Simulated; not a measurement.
Consider a periodic stack without vacuum, 3C silicon carbide (1 1 1) on wurtzite AlN (0 0 1) (film strained to the substrate, started from cuts of the bulks and a machine-learned relaxation; slabs Al6N6 and C5Si5): substrate slab Al6N6, film C5Si5, surface cells [[0, 1], [-1, 0]] and [[0, -1], [1, -1]], film strained by +1.1 and +1.1 %, outermost planes Al/N and C/Si as cut, an unusual cut that leaves each outermost atom only one bond to its own slab, where the usual termination leaves three. Its start:

```
CELL_PARAMETERS angstrom
      3.13025     0.00000    -0.00766
      1.56513     2.71088    -0.01354
      2.01216     0.79685    29.24038
ATOMIC_POSITIONS crystal
  Al 0.21596 0.49066 0.03003
  Al 0.58621 0.67570 0.11784
  N  0.26064 0.35251 0.09722
  N  0.56341 0.63651 0.18275
  Al 0.21973 0.29665 0.20440
  Al 0.51188 0.60333 0.29027
  N  0.18908 0.27581 0.26879
  N  0.47579 0.59589 0.35467
  Al 0.13136 0.25875 0.37591
  Al 0.41764 0.59056 0.45968
  N  0.09396 0.26060 0.44031
  N  0.35619 0.66752 0.52234
  C  0.31053 0.74632 0.56150
  C  0.58186 0.13672 0.64475
  C  0.86757 0.46782 0.73040
  C  0.15978 0.78232 0.81631
  C  0.46328 0.07290 0.90176
  Si 0.25917 0.80464 0.62562
  Si 0.54441 0.13881 0.71001
  Si 0.83550 0.45576 0.79517
  Si 0.13892 0.74790 0.88059
  Si 0.49216 0.95318 0.96390
```

The start was prepared with a machine-learned potential, and the result is one local minimum, with the in-plane cell held and forces under 0.04 eV/Å; the film can end far from its bulk form.

Calculation: PBE (plane waves to 420 eV, PAW). No spin–orbit coupling; the runs are not spin-polarised; PBE gaps are too small against experiment. Its k-point mesh 8×8×1, Fermi–Dirac width 0.05 eV.

Task: Predict the relaxed interface.

Result: 
* **period**: 30.11 Å
* **heights between the nearest atoms of the two slabs at the two interfaces**: 1.18 and 2.62 Å
* **Al–Si contacts across the interfaces within 1.22 times the sum of covalent radii**: 1, mean 2.62 Å
* **C–N contacts across the interfaces within 1.22 times the sum of covalent radii**: 1, mean 1.18 Å
* **two interfaces**: unlike, so that offsets are their mean
